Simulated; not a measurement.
## MgSe under a change: tensor shear ε_xy = +1.71 %

The parent structure is MgSe in the rock salt structure (space group Fm-3m, No. 225; a = 5.4496 Å). Axes: x, y, z lie along the cube axes.

It is then changed as follows: tensor shear ε_xy = +1.71 % (engineering shear γ = 0.0342), atoms relaxed at fixed cell.

The values are results of Kohn–Sham DFT with the PBEsol functional, run with PAW and 420 eV plane waves, no spin-orbit coupling, not measurements. Γ-centred 10×10×10 mesh, Fermi–Dirac width 0.05 eV.

The volume per atom is nearly the same (20.23 Å³ against 20.22 Å³) and the space group becomes Immm (No. 71) (base: Fm-3m (No. 225)). The shortest interatomic distance stays 2.725 Å and the energy grows by 3.2 meV/atom. The pressure (mean of the normal stresses, compression positive) stays essentially unchanged (0.00 GPa against 0.02 GPa) and the band gap drops by 0.202 eV to 1.57 eV. The gap character comes out as indirect, Γ → X and the valence-band top at Γ (three highest levels, from the VBM) changes from 0.00, 0.00, 0.00 eV to 0.00, -0.17, -0.33 eV. The stress (xx, yy, zz, yz, xz, xy; compression positive) is (0.05, 0.05, -0.03, 0.00, 0.00, -1.47) GPa.

Final structure:

```
MgSe
1.0
    0.04659     2.72478     2.72478
    2.72478     0.04659     2.72478
    2.77138     2.77138     0.00000
Mg Se
1 1
Direct
  0.00000   0.00000   0.00000
  0.50000   0.50000   0.50000
```

The cells carry an imposed strain or load. No phonon test of stability was made. Labels are those of the standard path for the cell's own space group.
